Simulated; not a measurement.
A structure of (Hf,Y,Nb)OO alloy cell Hf6NbYO16 (polar orthorhombic (Pca2_1) start) off equilibrium:

```
CELL_PARAMETERS angstrom
     -0.00600     5.06121     5.09217
      0.00591    -5.10564     5.13634
      5.31167    -5.08964     0.02203
ATOMIC_POSITIONS crystal
  Y  0.25772 0.97663 0.02189
  Hf 0.76516 0.47121 0.03046
  Hf 0.22404 0.52007 0.96821
  Hf 0.71747 0.01443 0.96884
  Hf 0.74672 0.00175 0.47314
  Hf 0.22948 0.50430 0.45976
  Hf 0.75266 0.48990 0.53660
  Nb 0.25334 0.99008 0.53033
  O  0.40545 0.98859 0.38019
  O  0.90608 0.46469 0.36868
  O  0.24005 0.66882 0.62730
  O  0.74578 0.15170 0.64712
  O  0.54291 0.33225 0.13415
  O  0.02621 0.82312 0.13721
  O  0.08714 0.32634 0.84667
  O  0.57514 0.78809 0.87308
  O  0.82455 0.65807 0.73141
  O  0.34323 0.14795 0.70832
  O  0.91233 0.09104 0.27605
  O  0.40083 0.57984 0.27843
  O  0.10898 0.87155 0.75415
  O  0.61819 0.36789 0.77932
  O  0.64516 0.85884 0.24614
  O  0.12338 0.36484 0.22254
```

The numbers are results of PBE (plane waves to 420 eV, PAW), not measurements. Spin–orbit coupling is left out; the runs are not spin-polarised. Its k-point mesh 4×4×4, Fermi–Dirac width 0.01 eV.

What forces act on the atoms (eV/Å, in the order given), and what is the pressure?


```csv
atom,Fx,Fy,Fz
Y1,-0.074,-0.039,-0.107
Hf2,-0.029,-0.019,0.166
Hf3,-0.030,0.031,0.121
Hf4,-0.025,0.073,-0.016
Hf5,0.027,0.013,0.098
Hf6,0.115,-0.078,0.071
Hf7,-0.158,0.016,-0.022
Nb8,-0.107,0.484,-0.028
O9,0.200,-0.461,-0.294
O10,-0.043,-0.035,-0.070
O11,-0.008,-0.165,0.268
O12,0.062,-0.046,-0.013
O13,0.017,-0.084,-0.112
O14,0.029,0.110,0.164
O15,0.182,0.291,-0.118
O16,-0.217,-0.111,0.012
O17,0.050,-0.004,0.037
O18,-0.162,0.048,-0.318
O19,0.153,0.184,0.177
O20,-0.056,-0.064,0.080
O21,0.049,-0.121,0.275
O22,-0.058,-0.078,-0.079
O23,-0.057,-0.037,-0.153
O24,0.140,0.094,-0.140
```

Pressure: 0.95 GPa.
